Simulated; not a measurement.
Start from VPt₂ (space group Immm, No. 71; a = 2.710 Å, b = 3.782 Å, c = 8.301 Å; relaxed with 0.1 eV smearing). Axes: x, y, z lie along a, b, c of the conventional cell.

The values are results of PBEsol, without spin-orbit coupling, not measurements.

Before the change:

The pressure is 0.0 GPa and the shortest interatomic distance is 267.0 pm.

Perturbation: uniaxial strain ε_yy = +0.94 %, all other strain components held at zero; the atoms relax in the strained cell.

### Question
How does this affect the energy relative to the base, pressure and shortest interatomic distance?

### Answer
The energy increases by 1.5 meV/atom; the pressure (mean of the normal stresses, compression positive) goes from zero to -2.6 GPa; the shortest interatomic distance increases by 0.57 pm, from 267.0 pm to 267.5 pm.

No phonon test of stability was made. Seeded moments were not kept for the base. All final runs are without spin polarisation.
